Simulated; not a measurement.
The reference is BeSe in the zinc blende structure (space group F-43m, No. 216).

```
BeSe
1.0
    0.00000     2.58878     2.58878
    2.58878     0.00000     2.58878
    2.58878     2.58878     0.00000
Be Se
1 1
Cartesian
  0.00000   0.00000   0.00000
  1.29439   1.29439   1.29439
```

Cartesian axes are those of the cell as printed.

All numbers come from PBE (PAW; 420 eV plane waves; no spin-orbit coupling).

Strains are applied to the cell and any free atomic positions relax; under biaxial strain the out-of-plane vector relaxes too.

One change was made to it. Results:

The pressure (mean of the normal stresses, compression positive) goes up by 5.16 kbar (0.1 kbar → 5.2 kbar); the band gap falls by 0.029 eV, from 2.67 eV to 2.65 eV.

**Question.** What was done to the base?
A) biaxial strain −0.42 %, plane normal [111], relaxed out of plane
B) biaxial strain −0.83 %, plane normal [111], relaxed out of plane
C) biaxial strain +0.42 %, plane normal [111], relaxed out of plane

**Answer.** A, biaxial strain −0.42 %, plane normal [111], relaxed out of plane. For comparison, the pressure in the other runs: biaxial strain +0.42 %, plane normal [111], relaxed out of plane gives -5.0 kbar; biaxial strain −0.83 %, plane normal [111], relaxed out of plane gives 10.5 kbar.

Whether these cells are dynamically stable was not tested.
